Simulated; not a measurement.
A structure of bcc Mo (1 1 0) on LaWN3 (1 1 0) (film strained to the substrate, started from cuts of the bulks and a machine-learned relaxation; slabs La8N28W8 and Mo30, which can lie off the formulas) off equilibrium:

```xyz
74
Lattice="5.6968 0.0000 -0.0279 5.7078 8.0603 -0.0062 2.7228 3.4332 22.6281" Properties=species:S:1:pos:R:3 pbc="T T T"
La     5.0021     1.8495     2.2213
La     4.9704     5.8633     2.2031
La     7.8441     5.9179     4.9573
La     2.1686     1.9619     5.0755
La     4.9879     1.9546     7.7795
La     5.0131     5.9556     7.7056
La     7.9180     5.8784    10.3954
La     2.2229     1.8749    10.4179
N      9.4713     8.2281     0.5708
N      6.1452     3.5559     0.8161
N      8.2185     5.6798     1.0988
N      6.5963     8.3349     0.5376
N      3.0899     2.9431     0.4850
N      2.0747     1.8314     2.5916
N      6.6171     4.1866     3.4680
N      9.3519     7.6440     3.4263
N      5.1947     1.7841     4.7084
N      3.7516     3.9549     3.3301
N      6.5271     7.4869     3.3179
N      5.0832     5.8393     5.0671
N      9.5589     7.9382     6.3999
N      6.4992     3.7296     6.3609
N      8.0324     5.8166     7.7084
N      6.7149     7.8865     6.1700
N      3.6652     3.7139     6.2702
N      2.3604     1.7894     7.7863
N      6.5894     3.6536     9.2153
N      9.2740     7.8433     9.3762
N      5.2041     1.7138    10.6727
N      3.7092     3.7082     9.2227
N      6.4496     7.8540     9.0559
N      5.2574     5.7615    10.2594
N      9.5932     7.2850    12.1560
N      6.5579     3.8552    12.1213
N      6.6991     7.4185    12.0817
N      3.6730     3.7328    12.1015
W      7.9333     8.0722     2.1351
W      7.7810     3.9265     1.9389
W      4.9846     3.9329     4.8642
W     10.7893     7.9265     4.9141
W      7.8942     7.9465     7.7555
W      7.8488     3.8904     7.7412
W      5.0732     3.8908    10.6234
W     10.7957     7.8490    10.6132
Mo     6.5871     5.5576    13.3728
Mo     3.8721     5.5113    13.3673
Mo     8.1916     8.0692    13.3767
Mo     5.4018     8.1935    13.4488
Mo     5.1062     2.8891    13.3476
Mo     2.2172     3.0027    13.4325
Mo     2.9305     4.1700    15.5579
Mo     5.7671     4.1342    15.5473
Mo     4.7746     6.8313    15.5764
Mo     7.6225     6.8130    15.5419
Mo     6.7257     9.5313    15.5486
Mo     9.5311     9.5182    15.5128
Mo     4.8046     2.7510    17.6213
Mo     1.9744     2.7692    17.6772
Mo     6.7185     5.4400    17.6731
Mo     3.8757     5.4677    17.6860
Mo     8.6394     8.1562    17.6458
Mo     5.7968     8.1476    17.6606
Mo     6.7405     9.4772    19.7578
Mo     9.6339     9.4689    19.7581
Mo     2.9748     4.0810    19.7951
Mo     5.7431     4.0481    19.7669
Mo     4.8347     6.7742    19.7879
Mo     7.6963     6.7635    19.7618
Mo     8.6123     8.0903    21.7450
Mo     5.8646     8.1107    21.9523
Mo    10.7162    10.6832    22.0681
Mo     7.9002    10.8688    21.9221
Mo     6.7839     5.2852    21.7724
Mo     4.0370     5.5194    22.0856
```

Calculation: PBE (plane waves to 420 eV, PAW). Scalar-relativistic, without spin–orbit coupling; the runs are not spin-polarised. Its k-point mesh 6×3×1, Fermi–Dirac width 0.05 eV.

**Question.** What forces act on the atoms (eV/Å, in the order given), and what is the pressure?

**Answer.** 
```json
[
 {"atom": "La1", "Fx": "0.128", "Fy": "-0.067", "Fz": "-0.121"},
 {"atom": "La2", "Fx": "0.276", "Fy": "0.034", "Fz": "0.216"},
 {"atom": "La3", "Fx": "0.139", "Fy": "0.103", "Fz": "-0.076"},
 {"atom": "La4", "Fx": "-0.079", "Fy": "-0.169", "Fz": "-0.064"},
 {"atom": "La5", "Fx": "0.167", "Fy": "-0.060", "Fz": "-0.061"},
 {"atom": "La6", "Fx": "-0.011", "Fy": "-0.155", "Fz": "0.192"},
 {"atom": "La7", "Fx": "0.074", "Fy": "0.111", "Fz": "-0.083"},
 {"atom": "La8", "Fx": "0.069", "Fy": "-0.079", "Fz": "-0.204"},
 {"atom": "N9", "Fx": "0.251", "Fy": "0.205", "Fz": "-0.056"},
 {"atom": "N10", "Fx": "-0.457", "Fy": "0.206", "Fz": "-0.280"},
 {"atom": "N11", "Fx": "-0.375", "Fy": "0.225", "Fz": "-0.064"},
 {"atom": "N12", "Fx": "0.007", "Fy": "-0.063", "Fz": "-0.163"},
 {"atom": "N13", "Fx": "-0.221", "Fy": "0.570", "Fz": "-0.522"},
 {"atom": "N14", "Fx": "0.090", "Fy": "-1.021", "Fz": "-0.427"},
 {"atom": "N15", "Fx": "0.007", "Fy": "-0.006", "Fz": "-0.124"},
 {"atom": "N16", "Fx": "-0.044", "Fy": "0.175", "Fz": "0.165"},
 {"atom": "N17", "Fx": "-0.006", "Fy": "0.441", "Fz": "-0.410"},
 {"atom": "N18", "Fx": "-0.465", "Fy": "0.386", "Fz": "-0.708"},
 {"atom": "N19", "Fx": "-0.021", "Fy": "-0.182", "Fz": "-0.264"},
 {"atom": "N20", "Fx": "-0.069", "Fy": "0.000", "Fz": "-0.151"},
 {"atom": "N21", "Fx": "-0.073", "Fy": "-0.053", "Fz": "-0.091"},
 {"atom": "N22", "Fx": "-0.214", "Fy": "0.244", "Fz": "-0.182"},
 {"atom": "N23", "Fx": "0.026", "Fy": "0.185", "Fz": "-0.049"},
 {"atom": "N24", "Fx": "-0.242", "Fy": "0.228", "Fz": "0.028"},
 {"atom": "N25", "Fx": "-0.224", "Fy": "-0.018", "Fz": "-0.086"},
 {"atom": "N26", "Fx": "-0.019", "Fy": "0.155", "Fz": "-0.188"},
 {"atom": "N27", "Fx": "0.010", "Fy": "0.224", "Fz": "-0.220"},
 {"atom": "N28", "Fx": "-0.203", "Fy": "0.101", "Fz": "-0.219"},
 {"atom": "N29", "Fx": "-0.053", "Fy": "-0.325", "Fz": "0.594"},
 {"atom": "N30", "Fx": "-0.172", "Fy": "0.072", "Fz": "-0.115"},
 {"atom": "N31", "Fx": "-0.036", "Fy": "0.082", "Fz": "0.237"},
 {"atom": "N32", "Fx": "-0.115", "Fy": "-0.224", "Fz": "0.456"},
 {"atom": "N33", "Fx": "0.205", "Fy": "-0.506", "Fz": "0.335"},
 {"atom": "N34", "Fx": "0.137", "Fy": "0.022", "Fz": "0.257"},
 {"atom": "N35", "Fx": "0.423", "Fy": "-0.357", "Fz": "0.110"},
 {"atom": "N36", "Fx": "-0.484", "Fy": "0.202", "Fz": "0.229"},
 {"atom": "W37", "Fx": "-0.432", "Fy": "1.120", "Fz": "1.885"},
 {"atom": "W38", "Fx": "0.875", "Fy": "-0.902", "Fz": "1.270"},
 {"atom": "W39", "Fx": "0.638", "Fy": "0.112", "Fz": "1.009"},
 {"atom": "W40", "Fx": "0.191", "Fy": "-0.949", "Fz": "0.840"},
 {"atom": "W41", "Fx": "0.128", "Fy": "-0.084", "Fz": "0.098"},
 {"atom": "W42", "Fx": "0.256", "Fy": "-0.861", "Fz": "0.212"},
 {"atom": "W43", "Fx": "0.146", "Fy": "0.616", "Fz": "-1.250"},
 {"atom": "W44", "Fx": "0.008", "Fy": "0.542", "Fz": "-2.113"},
 {"atom": "Mo45", "Fx": "0.308", "Fy": "-0.275", "Fz": "-0.113"},
 {"atom": "Mo46", "Fx": "-0.273", "Fy": "0.335", "Fz": "0.083"},
 {"atom": "Mo47", "Fx": "0.159", "Fy": "0.312", "Fz": "0.177"},
 {"atom": "Mo48", "Fx": "0.032", "Fy": "-0.353", "Fz": "-0.017"},
 {"atom": "Mo49", "Fx": "-0.423", "Fy": "-0.012", "Fz": "0.194"},
 {"atom": "Mo50", "Fx": "0.245", "Fy": "-0.114", "Fz": "-0.104"},
 {"atom": "Mo51", "Fx": "-0.064", "Fy": "0.020", "Fz": "-0.314"},
 {"atom": "Mo52", "Fx": "0.064", "Fy": "-0.030", "Fz": "-0.407"},
 {"atom": "Mo53", "Fx": "-0.008", "Fy": "-0.133", "Fz": "-0.256"},
 {"atom": "Mo54", "Fx": "0.071", "Fy": "0.094", "Fz": "-0.465"},
 {"atom": "Mo55", "Fx": "-0.081", "Fy": "0.048", "Fz": "0.050"},
 {"atom": "Mo56", "Fx": "0.021", "Fy": "-0.023", "Fz": "0.229"},
 {"atom": "Mo57", "Fx": "-0.065", "Fy": "0.015", "Fz": "-0.036"},
 {"atom": "Mo58", "Fx": "-0.108", "Fy": "0.046", "Fz": "-0.029"},
 {"atom": "Mo59", "Fx": "-0.017", "Fy": "-0.105", "Fz": "-0.037"},
 {"atom": "Mo60", "Fx": "0.017", "Fy": "-0.029", "Fz": "0.013"},
 {"atom": "Mo61", "Fx": "0.017", "Fy": "-0.052", "Fz": "-0.174"},
 {"atom": "Mo62", "Fx": "0.082", "Fy": "0.003", "Fz": "-0.077"},
 {"atom": "Mo63", "Fx": "-0.088", "Fy": "0.151", "Fz": "0.029"},
 {"atom": "Mo64", "Fx": "0.041", "Fy": "-0.119", "Fz": "0.079"},
 {"atom": "Mo65", "Fx": "0.512", "Fy": "-0.237", "Fz": "0.271"},
 {"atom": "Mo66", "Fx": "0.274", "Fy": "0.158", "Fz": "0.374"},
 {"atom": "Mo67", "Fx": "0.324", "Fy": "-0.169", "Fz": "0.215"},
 {"atom": "Mo68", "Fx": "0.132", "Fy": "0.316", "Fz": "0.232"},
 {"atom": "Mo69", "Fx": "-0.266", "Fy": "0.033", "Fz": "0.699"},
 {"atom": "Mo70", "Fx": "0.691", "Fy": "-0.080", "Fz": "0.099"},
 {"atom": "Mo71", "Fx": "-0.164", "Fy": "-0.097", "Fz": "-0.448"},
 {"atom": "Mo72", "Fx": "0.176", "Fy": "0.116", "Fz": "0.040"},
 {"atom": "Mo73", "Fx": "-1.115", "Fy": "-0.293", "Fz": "0.273"},
 {"atom": "Mo74", "Fx": "-0.726", "Fy": "0.191", "Fz": "-0.420"}
]
```

Pressure: -3.24 GPa.
